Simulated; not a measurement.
Step 3 of the relaxation of Er on the B site in zinc-blende BN, charge 0: positions (Å) and forces (eV/Å). Calculation: PBE, PAW (plane waves to 420 eV). 2×2×2 shifted k-points, spin-polarised from a moment of 3 μB. The relaxation began from host sites, with small random moves. Other starts of this defect can end lower.

```
64
Lattice="7.2497 0.0000 0.0000 0.0000 0.0000 -7.2497 0.0000 7.2497 0.0000" Properties=species:S:1:pos:R:3:forces:R:3 pbc="T T T"
Er     0.0132     0.0100     0.0166   -0.4170   -0.4054   -0.7004
B     -0.0400     1.8522    -1.8556    0.2625    0.2468   -0.2517
B      1.8696     1.8597     0.0295   -0.0636   -0.0606    0.4106
B      1.8576    -0.0448    -1.8537    0.2765    0.0560   -0.0985
N      0.9033     2.7091    -0.8914   -0.0278    0.1162   -0.3018
N      0.9118     0.8924    -2.7175   -0.1971    0.2273    0.0969
N      2.7234     0.9008    -0.8901   -0.0236   -0.0985   -0.3203
N      2.7198     2.7137    -2.7171   -0.0267    0.0045    0.0199
B     -0.0066     3.6203     0.0075    0.3334    0.0966   -0.2207
B      0.0348     5.3991    -1.8616    0.0940   -0.3395    0.0545
B      1.8776     5.3837    -0.0360   -0.4529   -0.0327   -0.1296
B      1.8190     3.6095    -1.8148   -0.1144    0.0028    0.0128
N      1.1136     6.1358    -1.1090    0.8431   -0.9963   -0.9022
N      0.9038     4.4938    -2.7465    0.2260   -0.0329   -0.1558
N      2.7511     4.4875    -0.9044    0.3319   -0.0481   -0.1418
N      2.7626     6.3419    -2.7491   -0.1410   -0.1684   -0.0855
B      0.0061     0.0070    -3.6245   -0.0075   -0.2611    0.0283
B      0.0354     1.8652    -5.3987    0.1101   -0.0162    0.2941
B      1.8208     1.8136    -3.6129   -0.0157   -0.0847    0.0094
B      1.8568     0.0232    -5.3832    0.1882    0.3137   -0.1491
N      0.9126     2.7387    -4.4929   -0.0275    0.3380   -0.0759
N      1.0991     1.0990    -6.1505    2.0140    1.7476    1.8421
N      2.7465     0.9043    -4.4989    0.3104   -0.0547    0.0563
N      2.7598     2.7423    -6.3310   -0.0797    0.1544   -0.1773
B      0.0040     3.6200    -3.6231   -0.0755   -0.0592    0.1058
B     -0.0253     5.3744    -5.3886   -0.1158    0.0984   -0.0015
B      1.8227     5.4303    -3.6319    0.0207   -0.0975    0.1522
B      1.8240     3.6303    -5.4272   -0.0239   -0.1615    0.0093
N      0.9137     6.3419    -4.5248   -0.2652   -0.0077   -0.1938
N      0.9119     4.5139    -6.3472   -0.0354    0.3021    0.1402
N      2.7190     4.5285    -4.5281    0.0092    0.0396   -0.0334
N      2.7243     6.3441    -6.3551   -0.1293   -0.0921    0.3821
B      3.6343    -0.0115     0.0055   -0.1396    0.3402    0.0169
B      3.6123     1.8137    -1.8167    0.1427   -0.0389    0.0479
B      5.3961     1.8519    -0.0389   -0.0616    0.0888    0.0100
B      5.3900     0.0405    -1.8608    0.0595   -0.2387   -0.0452
N      4.5020     2.7420    -0.9032   -0.0907    0.1608   -0.1671
N      4.5042     0.9009    -2.7502   -0.3062    0.2490   -0.2290
N      6.1604     1.0978    -1.1133   -1.5845    0.9919   -0.9862
N      6.3371     2.7561    -2.7427    0.1740   -0.1605   -0.2811
B      3.6288     3.6179     0.0074    0.0154    0.0144   -0.0275
B      3.6356     5.4284    -1.8175    0.0466   -0.0168    0.0452
B      5.3984     5.3805     0.0303   -0.2209    0.1841    0.3656
B      5.4331     3.6321    -1.8176   -0.0697    0.0181    0.1177
N      4.5272     6.3482    -0.8925    0.3635   -0.1768   -0.3268
N      4.5325     4.5287    -2.7176   -0.0097   -0.0036    0.0412
N      6.3436     4.5284    -0.8914    0.1176    0.0631   -0.3766
N      6.3429     6.3406    -2.7317    0.1252    0.2486    0.3514
B      3.6282    -0.0038    -3.6294    0.0247   -0.0034    0.0705
B      3.6371     1.8097    -5.4329   -0.0213    0.0572    0.1238
B      5.4301     1.8186    -3.6363    0.0897    0.0344    0.1940
B      5.4009    -0.0426    -5.3836   -0.0498    0.0359   -0.1546
N      4.5315     2.7138    -4.5315    0.0041   -0.0150    0.0208
N      4.5361     0.9014    -6.3395    0.1614   -0.2186   -0.1390
N      6.3572     0.9101    -4.5239   -0.1869   -0.1995   -0.2559
N      6.3469     2.7273    -6.3562   -0.1087   -0.3911    0.3623
B      3.6240     3.6220    -3.6270    0.0588   -0.0127    0.1186
B      3.6160     5.4296    -5.4307   -0.0133   -0.0352   -0.0587
B      5.4320     5.4272    -3.6152    0.0239   -0.0868   -0.1030
B      5.4285     3.6116    -5.4292    0.0425    0.1068   -0.0306
N      4.5001     6.3321    -4.5081    0.0271    0.1476    0.3111
N      4.4940     4.5034    -6.3329    0.1598   -0.3168   -0.1772
N      6.3464     4.4894    -4.4968   -0.1108    0.0114   -0.0279
N      6.1636     6.1414    -6.1525   -1.4426   -1.5648    1.5141
```

The cell's energy here lies 0.35 eV above the relaxed end, reached after 9 steps.
